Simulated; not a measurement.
Seebeck coefficient (μV/K, mean over directions) of p-type SnS2 (P-3m1) against carrier density, r2SCAN+D4 with spin-orbit coupling, rigid bands. Computed gap 1.79 eV; densities at which minority carriers matter at this gap, or further valleys turn the trend, are left out. Conductivity mass 1.35 mₑ (harmonic mean over directions), N_v = 4.2e20 cm⁻³ at 300 K.

```csv
hole density,300 K,500 K
1e16 cm⁻³,1125,1198
1e17 cm⁻³,[?],[?]
1e18 cm⁻³,728,[?]
3e18 cm⁻³,634,706
1e19 cm⁻³,530,602
3e19 cm⁻³,436,508
1e20 cm⁻³,333,405
3e20 cm⁻³,242,311
1e21 cm⁻³,153,213
```

Question: Complete the blanks.

Answer: 
- 1e17 cm⁻³, 300 K: 927
- 1e17 cm⁻³, 500 K: 999
- 1e18 cm⁻³, 500 K: 801

Rigid bands with a gap fixed in temperature, one relaxation time for all states, no polarons or phonon drag, and whether or not such doping can be reached. Geometry: cell and atoms relaxed with r2SCAN+D4.
